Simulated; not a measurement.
**ZnS: response to strain**

Start from ZnS in the zinc blende structure (space group F-43m, No. 216; a = 5.443 Å). Axes: x, y, z lie along the cube axes.

Strains are applied to the cell and any free atomic positions relax.

Computed with PBE, spin-orbit coupling left out.

Notes on the quantities. energy relative to the base: free energy F.

```csv
uniaxial strain ε_zz (%),energy relative to the base (meV/atom)
0,0.0
0.5,0.1
1,0.6
1.5,1.3
2,?
2.5,3.7
3,5.3
```

Task: Fit ΔE = Aε² + Bε³ (ε in %) to the rows shown and predict the withheld row.

Result: Least squares on the printed values gives A = 0.583 and B = 0.0024 meV/atom (largest residual 0.0 meV/atom); this predicts 2.4 meV/atom, and the run gives 2.4 meV/atom, in agreement.

No phonon test of stability was made.
